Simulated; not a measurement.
Base system: ZnGeP2 in the chalcopyrite structure (space group I-42d, No. 122).

```xyz
8
Lattice="-2.7500 2.7500 5.4226 2.7500 -2.7500 5.4226 2.7500 2.7500 -5.4226" Properties=species:S:1:pos:R:3 pbc="T T T"
Zn     0.0000     2.7500     2.7113
Zn     0.0000     0.0000     0.0000
Ge     2.7500     0.0000     2.7113
Ge     0.0000     0.0000     5.4226
P      1.3750     1.3932    -1.3556
P      1.3750     1.3568     4.0669
P      4.1068     1.3750     1.3556
P     -1.3568     1.3750     6.7782
```

Cartesian axes are those of the cell as printed.

All numbers come from PBE (PAW; 420 eV plane waves; without spin-orbit coupling), earlier PAW set.

Strains are applied to the cell and any free atomic positions relax; under biaxial strain the out-of-plane vector relaxes too.

One change was made to it. Results:

```json
[
 {"quantity": "pressure (mean of the normal stresses, compression positive)", "base": "0.0 kbar", "after": "4.3 kbar"},
 {"quantity": "energy relative to the base (free energy F)", "base": "0 meV/atom", "after": "+0.4 meV/atom"}
]
```

Task: Name the change that was made.
A. uniaxial strain ε_xx = +2.02 %
B. uniaxial strain ε_zz = +4.69 %
C. biaxial strain −0.51 %, plane normal [001], relaxed out of plane
D. isotropic strain −0.84 %
E. tensor shear ε_yz = −1.33 %

Result: C, biaxial strain −0.51 %, plane normal [001], relaxed out of plane. For comparison, the energy relative to the base in the other runs: uniaxial strain ε_xx = +2.02 % gives +3.1 meV/atom; uniaxial strain ε_zz = +4.69 % gives +16 meV/atom; isotropic strain −0.84 % gives +3.1 meV/atom; tensor shear ε_yz = −1.33 % gives +2.8 meV/atom.

No phonon test of stability was made.
